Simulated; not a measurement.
A constructed model of the (111) surface of fcc Ag, (√3x√3)R30° layer of Se, one a cell, on the site that continues the host's stacking (bottom of the slab: a bare face, its two planes held)

All values below come from PBE (plane waves to 420 eV, PAW).

Model: 19-atom slab, 14.2 Å thick at the start with caps and adatoms, 9x9x1 mesh, Fermi-Dirac 0.1 eV, dipole correction, 6 atoms held, the rest relaxed; symmetry of the start imposed; no spin, no spin-orbit, no U. It is one candidate, not shown to be the stable structure of the face.

work function of the top face: 5.58 eV
energy released by relaxation: 0.35 eV
cost: very roughly 9 core-minutes
